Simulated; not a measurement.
We look at the formation energy of Ba(VAs)2 (I4/mmm) from the elements. Reaction: 2 As (R-3m) + Ba (bcc) + 2 V (bcc) → Ba(VAs)2 (I4/mmm). The sign is products less reactants. The value is per atom of the solid.

Ba(VAs)2 (I4/mmm), 5 atoms in the cell; this is a structure built by hand that this text hasn't matched to a measured one; spin state with PBE: no moments, k-point mesh 8×8×8 on the run's own vectors.
```
CELL_PARAMETERS angstrom
      0.00000    -3.82986     0.00000
      3.82986     0.00000     0.00000
     -1.91493     1.91493     6.93487
ATOMIC_POSITIONS crystal
  Ba 0.00000 0.00000 0.00000
  V  0.75000 0.25000 0.50000
  V  0.25000 0.75000 0.50000
  As 0.63536 0.63536 0.27073
  As 0.36464 0.36464 0.72927
```

As (R-3m), 2 atoms in the cell, k-point mesh 12×12×12 on the run's own vectors. Conventional cell: a = b = 3.784 Å, c = 10.104 Å, α = β = 90.00°, γ = 120.00°.

Ba (bcc, Im-3m), 1 atom in the cell, k-point mesh 18×18×18 on the run's own vectors. Conventional cell: a = 4.9217 Å, b = 4.9217 Å, c = 4.9217 Å, α = 90.00°, β = 90.00°, γ = 90.00°.

V (bcc, Im-3m), 1 atom in the cell; spin state with PBE: no moments, k-point mesh 28×28×28 on the run's own vectors. Conventional cell: a = b = c = 2.9523 Å, α = β = γ = 90.00°.

All numbers come from an electronic-structure code, plane waves with PAW, the program's default PAW set, cutoff 420 eV. The structures are at rest with PBE+D3(BJ); other levels are single points on them. Neutral cells; Fermi-Dirac smearing of at most 0.10 eV in the solids, energies taken to zero width. The lattices are those relaxed with PBE+D3(BJ), so at other levels the solids can be strained. A dispersion term (D3(BJ), or D4 for r2SCAN) was computed beside these levels and is taken off wherever the name lacks it. Static lattices, no vibrational contributions. Cells are local rest points, mostly with their start's symmetry. Spin-orbit coupling is left out.

Problem. What is the computed value (PBE)?

Solution. -0.69 eV/atom, for 2 As (R-3m) + Ba (bcc) + 2 V (bcc) → Ba(VAs)2 (I4/mmm).
